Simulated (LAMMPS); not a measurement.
Symmetric tilt boundaries about [001] in Ta (bcc) at 0 K, each the lowest of many starting structures.

Method: classical force field (static), pair style eam/alloy, file CuTa.eam.alloy, run in LAMMPS.

```tsv
rotation (°)	energy	Σ	excess volume	plane
72.1	1.13 J/m²	185	0.14 Å	(11 8 0)
73.7	1.08 J/m²	25	0.13 Å	(430)
78.6	0.909 J/m²	101	0.10 Å	(11 9 0)
79.6	0.867 J/m²	61	0.09 Å	(650)
83.3	0.677 J/m²	145	0.06 Å	(980)
```
